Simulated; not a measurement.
# (Hf,Ta)O(O,N) alloys, polar orthorhombic (Pca2_1) start, 48-atom cells

Cells and atoms relaxed. Order is of the metal sites (0 random, negative unlike neighbours favoured); on the mixed O/N sites it is -0.14 in the first shell of the cells with Hf 0.125 and Hf 0.875, and 0 in the other two; cells of high symmetry are ordered arrangements. Sheared cells and those that changed their type are left out. Enthalpies are against end members in the polar orthorhombic (Pca2_1) type. The polar orthorhombic (Pca2_1) type need not be the stable form of every end member, so that mixing against the stable forms can cost more.

Method: PBE (plane waves to 420 eV, PAW). No spin–orbit coupling; the runs are not spin-polarised; PBE gaps are too small against experiment.

```json
[
 {"site fractions": "Hf 0.125, Ta 0.875, O 0.125, N 0.875", "space group": "P1", "order in the first shell": "0.00", "volume (Å³/atom)": "10.70", "mixing enthalpy (meV a site of the first mixed sublattice)": "76", "PBE gap (eV)": "1.93"},
 {"site fractions": "Hf 0.250, Ta 0.750, O 0.250, N 0.750", "space group": "P1", "order in the first shell": "0.00", "volume (Å³/atom)": "10.82", "mixing enthalpy (meV a site of the first mixed sublattice)": "103", "PBE gap (eV)": "2.07"},
 {"site fractions": "Hf 0.500, Ta 0.500, O 0.500, N 0.500", "space group": "P1", "order in the first shell": "0.00", "volume (Å³/atom)": "11.13", "mixing enthalpy (meV a site of the first mixed sublattice)": "202", "PBE gap (eV)": "2.40"},
 {"site fractions": "Hf 0.875, Ta 0.125, O 0.875, N 0.125", "space group": "P1", "order in the first shell": "0.00", "volume (Å³/atom)": "11.33", "mixing enthalpy (meV a site of the first mixed sublattice)": "89", "PBE gap (eV)": "3.33"}
]
```
